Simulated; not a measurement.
GaP under load (space group I-4m2), PBE with spin-orbit coupling, rigid bands. Condition of this run: biaxial stress in (001) of 2.8 GPa (compression positive) (the target of the relaxation). Band gap 1.35 eV, N_c = 2.56e19 cm⁻³ and N_v = 9.90e18 cm⁻³ at 300 K, conductivity masses along x (a = (0.00, 2.67, 2.76) Å; b = (2.67, 0.00, 2.76) Å; c = (2.67, 2.67, 0.00) Å) of 0.411 mₑ (electrons) and 0.355 mₑ (holes). Take k_BT = 0.02585 eV.

Find the intrinsic carrier density and the intrinsic Fermi level.

n_i = √(N_c N_v) exp(−E_g/2k_BT) = 1.59e19 × exp(−26.11) = 7.3e7 cm⁻³. The level lies (k_BT/2) ln(N_v/N_c) = -12 meV from mid-gap (positive towards the conduction band). Each 0.1 eV added to the gap lowers n_i by a factor of 6.9.

A film of it is 2 nm thick, with its normal along the direction named. Estimate the confinement energies in an infinite well.

ħ²π²/(2m t²) = 0.376 eV·nm²/(m/mₑ × t²) gives 229 meV for electrons and 265 meV for holes, so the gap would widen to about 1.84 eV. Finite barriers and nonparabolic bands lower this, and with several valleys or bands the heaviest mass along the normal sets the lowest level, not this average.

What thermal injection velocity √(2k_BT/πm) limits a ballistic channel along the direction named?

8.39e6 cm/s for electrons and 9.03e6 cm/s for holes, a ratio of √(m_h/m_e) = 0.929, for dilute carriers.

Rigid bands with the computed gap; masses take one relaxation time for all states. Geometry: cell and atoms relaxed with PBEsol.
